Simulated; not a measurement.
Cell and atoms of liquid or glassy (it is in mid-quench) Hf18O39Sc2: The frame is taken from the quench, at a set temperature of 2392 K (mean kinetic temperature of the ramp that ends there 2571 K), run with the CHGNet potential and a short-range wall. O atoms were pushed apart under 1.9 Å during the dynamics, to hinder bonds among them. The volume is set by the preparation, not predicted. It is a model cell: composition and starting density were chosen by hand, and all elements were melted together. The stretch lasted under a few ps.

```
CELL_PARAMETERS angstrom
      9.13629     0.00000     0.00000
      0.00000     9.13629     0.00000
      0.00000     0.00000     9.13629
ATOMIC_POSITIONS crystal
  Hf 0.94655 0.04438 0.69158
  Hf 0.32419 0.61769 0.09231
  Hf 0.09991 0.34536 0.27179
  Hf 0.15917 0.04881 0.07551
  Hf 0.71652 0.73951 0.59739
  Hf 0.54529 0.47235 0.84347
  Hf 0.89665 0.65310 0.93144
  Hf 0.72438 0.49354 0.26918
  Hf 0.49163 0.28466 0.19896
  Hf 0.84537 0.94386 0.20431
  Hf 0.40708 0.57576 0.50791
  Hf 0.14367 0.79443 0.38066
  Hf 0.97517 0.44620 0.57391
  Hf 0.83975 0.26435 0.99558
  Hf 0.22203 0.36815 0.84055
  Hf 0.45084 0.94221 0.35160
  Hf 0.57637 0.84993 0.97882
  Hf 0.27035 0.16576 0.55630
  O  0.50600 0.64104 0.97419
  O  0.72147 0.25417 0.20163
  O  0.79471 0.62033 0.43438
  O  0.81861 0.69309 0.15379
  O  0.10033 0.63681 0.51097
  O  0.61769 0.26300 0.97963
  O  0.04712 0.86672 0.19990
  O  0.24044 0.42903 0.64333
  O  0.51205 0.52129 0.21938
  O  0.93805 0.88873 0.47561
  O  0.25341 0.88913 0.98617
  O  0.34759 0.37961 0.04689
  O  0.42933 0.27989 0.75965
  O  0.97985 0.84672 0.84092
  O  0.72325 0.73509 0.83063
  O  0.93565 0.45044 0.07231
  O  0.95235 0.13424 0.18307
  O  0.58201 0.57168 0.66095
  O  0.35036 0.11366 0.18928
  O  0.79435 0.00483 0.99348
  O  0.28570 0.73750 0.60676
  O  0.07348 0.21755 0.58389
  O  0.75063 0.47834 0.84288
  O  0.22599 0.99435 0.41315
  O  0.54878 0.76294 0.47543
  O  0.31922 0.76508 0.25433
  O  0.50411 0.99389 0.84645
  O  0.73014 0.97870 0.62593
  O  0.48699 0.08493 0.50837
  O  0.28251 0.32817 0.37492
  O  0.62812 0.87843 0.19853
  O  0.16043 0.54702 0.23428
  O  0.23040 0.59836 0.91109
  O  0.19363 0.02670 0.74003
  O  0.01173 0.43964 0.79902
  O  0.89714 0.36145 0.39433
  O  0.82873 0.19633 0.75019
  O  0.56031 0.38035 0.42685
  O  0.09774 0.23912 0.93501
  Sc 0.58800 0.11016 0.69671
  Sc 0.17503 0.79636 0.76829
```

All values below come from PBE, scalar-relativistic without spin-orbit coupling (plane waves to 420 eV, PAW). Sampling: the zone centre alone; Fermi-Dirac width 0.1 eV; no spin polarisation.

What static pressure (without the ions' kinetic part) does the frame have on this sampling and cutoff?

1.34 GPa

Give the DFT forces beside those of the CHGNet potential, and the mean absolute difference of the components.


| atom | Fx | Fy | Fz | Fx CHGNet | Fy CHGNet | Fz CHGNet |
|---|---|---|---|---|---|---|
| Hf1 | 0.85 | -2.74 | -2.02 | 1.32 | -2.71 | -1.55 |
| Hf2 | -0.48 | -2.05 | 3.08 | -0.30 | -1.74 | 2.85 |
| Hf3 | -2.77 | 1.69 | -1.98 | -2.68 | 1.69 | -1.77 |
| Hf4 | 0.58 | -0.48 | -0.42 | 0.37 | -0.35 | -0.29 |
| Hf5 | 2.04 | 2.83 | -0.08 | 2.37 | 2.38 | 0.13 |
| Hf6 | 0.56 | -4.06 | 1.80 | 0.54 | -3.55 | 1.59 |
| Hf7 | -0.90 | -2.85 | 2.22 | -0.86 | -2.44 | 1.85 |
| Hf8 | 2.19 | -0.29 | 1.25 | 2.37 | 0.03 | 0.81 |
| Hf9 | 0.95 | 1.57 | -0.32 | 0.65 | 1.64 | -0.28 |
| Hf10 | -1.00 | -0.66 | -0.02 | -0.68 | -0.84 | -0.40 |
| Hf11 | 0.43 | -1.98 | 0.18 | 0.29 | -1.86 | 0.49 |
| Hf12 | -4.01 | -0.34 | 1.30 | -3.59 | -0.06 | 1.06 |
| Hf13 | 2.67 | 1.76 | 2.41 | 3.01 | 1.63 | 2.41 |
| Hf14 | -1.20 | -0.42 | -0.72 | -0.42 | -0.64 | -0.86 |
| Hf15 | 1.42 | 2.42 | 2.24 | 1.41 | 2.32 | 2.48 |
| Hf16 | 0.38 | -1.68 | -0.79 | 0.59 | -1.27 | -0.99 |
| Hf17 | 3.16 | 1.83 | -1.45 | 2.75 | 1.63 | -0.98 |
| Hf18 | 2.14 | 0.09 | 1.50 | 1.98 | -0.10 | 1.56 |
| O19 | 0.34 | 1.39 | -0.51 | 0.42 | 1.28 | -0.60 |
| O20 | -1.29 | 1.53 | 1.44 | -1.89 | 1.71 | 0.69 |
| O21 | 0.56 | -1.01 | 1.85 | 0.29 | -1.41 | 1.46 |
| O22 | -0.03 | 0.13 | -2.58 | 0.00 | -0.28 | -2.83 |
| O23 | -3.95 | -4.43 | 0.57 | -3.35 | -4.47 | 0.53 |
| O24 | -1.50 | 1.89 | -1.03 | -1.06 | 1.77 | -0.22 |
| O25 | 0.64 | 0.80 | -2.13 | 0.55 | 1.04 | -2.12 |
| O26 | 1.05 | 1.14 | -4.45 | 1.06 | 1.01 | -4.58 |
| O27 | -0.57 | 0.71 | -0.71 | -0.28 | 0.38 | -0.04 |
| O28 | 0.52 | 0.55 | 0.25 | 0.35 | 0.92 | 0.32 |
| O29 | 0.90 | -1.44 | -0.16 | 0.73 | -1.30 | -0.07 |
| O30 | -0.21 | 0.62 | -0.51 | 0.03 | 0.57 | -0.21 |
| O31 | -0.42 | 0.32 | -0.68 | -0.42 | 0.62 | -0.83 |
| O32 | -0.34 | -0.89 | -0.69 | -0.44 | -0.82 | -0.68 |
| O33 | -0.65 | 2.06 | 0.39 | -0.79 | 1.79 | 0.50 |
| O34 | -0.96 | -0.72 | 1.42 | -1.13 | -0.89 | 1.61 |
| O35 | 3.46 | 1.72 | -0.39 | 3.56 | 1.58 | -0.49 |
| O36 | -2.80 | 0.05 | -2.31 | -2.87 | 0.23 | -2.40 |
| O37 | -0.12 | -1.70 | -0.31 | 0.03 | -1.80 | -0.37 |
| O38 | -0.17 | -0.86 | 1.25 | -0.30 | -0.83 | 1.45 |
| O39 | 3.87 | 0.37 | -1.41 | 3.75 | -0.14 | -1.64 |
| O40 | -3.82 | 1.13 | -0.63 | -4.01 | 1.34 | -0.74 |
| O41 | 2.16 | -0.52 | 1.27 | 1.80 | -0.56 | 1.52 |
| O42 | 1.72 | 0.88 | 0.59 | 1.98 | 1.00 | 0.99 |
| O43 | -2.75 | 1.30 | -1.90 | -3.29 | 1.30 | -1.91 |
| O44 | 2.83 | 2.02 | 1.61 | 2.79 | 2.11 | 1.42 |
| O45 | -0.26 | -1.61 | 0.70 | 0.00 | -2.00 | 0.93 |
| O46 | 1.15 | -2.88 | -0.29 | 1.51 | -3.07 | -0.45 |
| O47 | -1.02 | -0.50 | -1.65 | -1.34 | -0.71 | -1.56 |
| O48 | -0.01 | -1.24 | 0.56 | -0.04 | -1.22 | 0.61 |
| O49 | -3.04 | 1.94 | 1.37 | -3.48 | 1.74 | 0.88 |
| O50 | -0.41 | -0.51 | 0.09 | -0.55 | -0.70 | 0.31 |
| O51 | -2.17 | 0.07 | -3.16 | -1.93 | 0.29 | -3.01 |
| O52 | -0.63 | -0.12 | -1.94 | -0.64 | -0.05 | -2.10 |
| O53 | -1.35 | 2.39 | -1.73 | -1.56 | 2.51 | -2.19 |
| O54 | 2.09 | -0.09 | -1.38 | 2.05 | 0.23 | -1.10 |
| O55 | -1.51 | 2.18 | 1.68 | -1.46 | 2.09 | 1.71 |
| O56 | 0.25 | 0.69 | -0.48 | 0.05 | 0.98 | -0.95 |
| O57 | -2.01 | -5.64 | 3.67 | -1.68 | -5.76 | 3.40 |
| Sc58 | 1.23 | 2.39 | 2.14 | 0.75 | 2.36 | 2.18 |
| Sc59 | 2.21 | 1.20 | 2.02 | 1.66 | 1.40 | 2.49 |
(forces in eV/Å)
Mean absolute difference 0.219 eV/Å against an r.m.s. DFT component of 1.75 eV/Å.
